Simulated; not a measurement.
Cubic perovskite CsPbCl₃ (cubic high-temperature phase) was calculated with PBE-D4 (PAW).

Run with plane-wave cutoff 500 eV, 8×8×8 k mesh, gaussian smearing 0.02 eV, scalar-relativistic PAW data made under PBE.

Cell (relaxed at this level; an interatomic distance lies near a switch of the D4 dispersion term, which can move the cell):

```cif
data_Cl3CsPb
_chemical_formula_sum 'Cs1 Pb1 Cl3'
_space_group_name_H-M_alt 'P 1'
_space_group_IT_number 1
_cell_length_a 5.67712
_cell_length_b 5.67712
_cell_length_c 5.67712
_cell_angle_alpha 90.000
_cell_angle_beta 90.000
_cell_angle_gamma 90.000
loop_
_space_group_symop_operation_xyz
  'x, y, z'
loop_
_atom_site_label
_atom_site_type_symbol
_atom_site_fract_x
_atom_site_fract_y
_atom_site_fract_z
_atom_site_occupancy
Cs1 Cs 0.00000 0.00000 0.00000 1
Pb1 Pb 0.50000 0.50000 0.50000 1
Cl1 Cl 0.00000 0.50000 0.50000 1
Cl2 Cl 0.50000 0.00000 0.50000 1
Cl3 Cl 0.50000 0.50000 0.00000 1
```

Problem. Predict the band gap.

Solution. 
- band gap: 2.09 eV (on the SCF k mesh)

Note: the relaxation could not lower the start's symmetry, so the cell can be a saddle point above a distorted one.

Spin–orbit coupling is not included; with these elements it can move the gap by several tenths of an eV or more.

The result took about 50 core-seconds (a rough figure).
